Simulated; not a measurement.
Lowest of 10 computed structures of the (331) face of germanium against the chemical potentials of H and Cl, with its surface energy in J/m². Each slab's bottom is built like the top and closed by H; its share is half the symmetric H-closed slab's excess energy. Atoms count from the bulk crystal, ½ H2 and ½ Cl2 at 0 K; no zero-point or thermal terms; pairings within the small cells named, not the largest reconstructions. Small differences also carry the error of unlike k-meshes. Structures: A: no caps; B: Cl on every dangling bond; C: H on every dangling bond; D: Cl on a one-bond Ge at depth 1.3 Å, H on the other 5 dangling bonds.

Computed with PBE (plane waves to 420 eV, PAW).

```
Δμ(H) (eV)  Δμ(Cl) = -2.6 eV  Δμ(Cl) = -2.2 eV  Δμ(Cl) = -1.9 eV  Δμ(Cl) = -1.6 eV  Δμ(Cl) = -1.3 eV
----------  ----------------  ----------------  ----------------  ----------------  ----------------
-1.6                       ?            A 1.04            A 1.04            B 0.71            B 0.31
-1.3                  A 1.04                 ?            A 1.04            B 0.71            B 0.31
-1.0                  A 1.04            A 1.04            A 1.04            B 0.71                 ?
-0.7                       ?            A 1.04            A 1.04            B 0.71            B 0.31
-0.4                  C 0.85            C 0.85                 ?            B 0.71            B 0.31
```

### Question
What belongs in the gaps?

### Answer

- -1.6, Δμ(Cl) = -2.6 eV: A 1.04
- -1.3, Δμ(Cl) = -2.2 eV: A 1.04
- -1.0, Δμ(Cl) = -1.3 eV: B 0.31
- -0.7, Δμ(Cl) = -2.6 eV: A 1.04
- -0.4, Δμ(Cl) = -1.9 eV: D 0.85
